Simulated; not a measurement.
YN under load (space group I4/mmm), r2SCAN, rigid bands run with an electronic-structure code. Condition of this run: biaxial stress in (001) of 6 GPa (compression positive) (the target of the relaxation). Band gap 0.45 eV, N_c = 8.53e18 cm⁻³ and N_v = 2.43e19 cm⁻³ at 300 K, conductivity masses along y (a = (0.00, 2.39, 2.44) Å; b = (2.39, 0.00, 2.44) Å; c = (2.39, 2.39, 0.00) Å) of 0.252 mₑ (electrons) and 0.356 mₑ (holes). Take k_BT = 0.02585 eV.

Question: A film of it is 5 nm thick, with its normal along the direction named. Estimate the confinement energies in an infinite well.

Answer: ħ²π²/(2m t²) = 0.376 eV·nm²/(m/mₑ × t²) gives 59.7 meV for electrons and 42.3 meV for holes, so the gap would widen to about 0.55 eV. Finite barriers and nonparabolic bands lower this, and with several valleys or bands the heaviest mass along the normal sets the lowest level, not this average.

Question: What built-in voltage has an abrupt junction with N_A = 1e17 and N_D = 1e18 cm⁻³, all dopants ionised?

Answer: V_bi = E_g/e − (k_BT/e) ln(N_c N_v/(N_A N_D)) = 0.45 − 0.02585 × 7.64 = 0.25 V, for the computed gap.

Question: What thermal injection velocity √(2k_BT/πm) limits a ballistic channel along the direction named?

Answer: 1.07e7 cm/s for electrons and 9.02e6 cm/s for holes, a ratio of √(m_h/m_e) = 1.19, for dilute carriers.

Rigid bands with the computed gap; masses take one relaxation time for all states. Spin-orbit coupling is left out; where it splits the top of the valence band, N_v and the p-type Seebeck coefficient come out somewhat high without it. Geometry: cell and atoms relaxed with PBEsol.
